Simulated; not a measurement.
The reference is KMgF$_{3}$ in the cubic perovskite structure (space group Pm-3m, No. 221; a = 3.991 Å). Axes: x, y, z lie along the cube axes.

The values are results of Kohn–Sham DFT with the PBEsol functional, run with PAW and 420 eV plane waves, no spin-orbit coupling, not measurements.

Perturbation: a pure shear with ε_xy = ε_yx = 0.0133, atoms relaxed at fixed cell.

Task: Predict the stress tensor and what it implies for the stiffness.

Result: Stress of the strained cell less that of the base (GPa, compression positive):
```
   0.03   -1.21    0.00
  -1.21    0.03    0.00
   0.00    0.00    0.01
```

Then −Δσ/γ with γ = 2ε = 0.0266 gives secant stiffness values (nonlinear terms included at this strain): C66 ≈ 45 GPa.

No phonon test of stability was made.
